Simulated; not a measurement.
MoSSe on MoSSe on MoSSe (MoSSe trigonal-prismatic (1H); facing atoms over hollows or bridges), space group P3m1.

The geometry comes from a PBE+D3(BJ) relaxation.

```yaml
crystal:
  lattice:
    - [3.21714, 0.00000, 0.00000]
    - [-1.60857, 2.78612, 0.00000]
    - [0.00000, 0.00000, 33.95000]
  atoms:
    - { symbol: S, position: [0.66667, 0.33333, 0.26907] }
    - { symbol: Mo, position: [0.33333, 0.66667, 0.31423] }
    - { symbol: Se, position: [0.66667, 0.33333, 0.36454] }
    - { symbol: S, position: [0.33333, 0.66667, 0.45230] }
    - { symbol: Mo, position: [0.66667, 0.33333, 0.49739] }
    - { symbol: Se, position: [0.33333, 0.66667, 0.54765] }
    - { symbol: S, position: [0.66667, 0.33333, 0.63528] }
    - { symbol: Mo, position: [0.33333, 0.66667, 0.68041] }
    - { symbol: Se, position: [0.66667, 0.33333, 0.73074] }
```

The numbers are results of PBE+D3(BJ) with spin-orbit coupling (plane waves to 420 eV, PAW), not measurements. The runs are not spin-polarised; PBE gaps are too small against experiment. Its k-point mesh 12×12×1, Fermi–Dirac width 0.01 eV. A dipole correction is on.

List the levels next to the gap at Γ of this 1×1 cell's zone, from the top of the valence band (the table ends after a fixed count of bands, which can cut a degenerate set).


```tsv
band	E − E_v (eV)
v8	-1.256
v7	-1.256
v6	-1.007
v5	-1.007
v4	-0.550
v3	-0.550
v2	0.000
v1	0.000
c1	1.350
c2	1.350
c3	1.436
c4	1.436
c5	1.659
c6	1.659
c7	1.875
c8	1.875
```
